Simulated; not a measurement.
## Response to strain in WS2

The reference is WS2 (space group P6_3/mmc, No. 194; layered, stacked along the Cartesian z axis).

```yaml
crystal:
  lattice:
    - [3.15413, 0.00000, 0.00000]
    - [-1.57707, 2.73156, 0.00000]
    - [0.00000, 0.00000, 12.14083]
  atoms:
    - { symbol: W, position: [0.66667, 0.33333, 0.75000] }
    - { symbol: W, position: [0.33333, 0.66667, 0.25000] }
    - { symbol: S, position: [0.66667, 0.33333, 0.37970] }
    - { symbol: S, position: [0.33333, 0.66667, 0.87970] }
    - { symbol: S, position: [0.33333, 0.66667, 0.62030] }
    - { symbol: S, position: [0.66667, 0.33333, 0.12030] }
```

Cartesian axes are those of the cell as printed.

Strains are applied to the cell and any free atomic positions relax.

Method: PBE-D3(BJ), without spin-orbit coupling.

```
change                          smallest direct gap  band gap  shortest interatomic distance
------------------------------  -------------------  --------  -----------------------------
base                                        1.83 eV   0.88 eV                        2.407 Å
uniaxial strain ε_xx = −3.00 %              2.04 eV   0.87 eV                        2.392 Å
uniaxial strain ε_xx = −2.40 %              2.00 eV   0.87 eV                        2.395 Å
uniaxial strain ε_xx = −1.80 %              1.95 eV   0.88 eV                        2.398 Å
uniaxial strain ε_xx = −1.20 %              1.91 eV   0.88 eV                        2.401 Å
uniaxial strain ε_xx = −0.60 %              1.87 eV   0.89 eV                        2.404 Å
```

Spin-orbit coupling, missing from the scalar runs, can matter with W. No phonon test of stability was made.
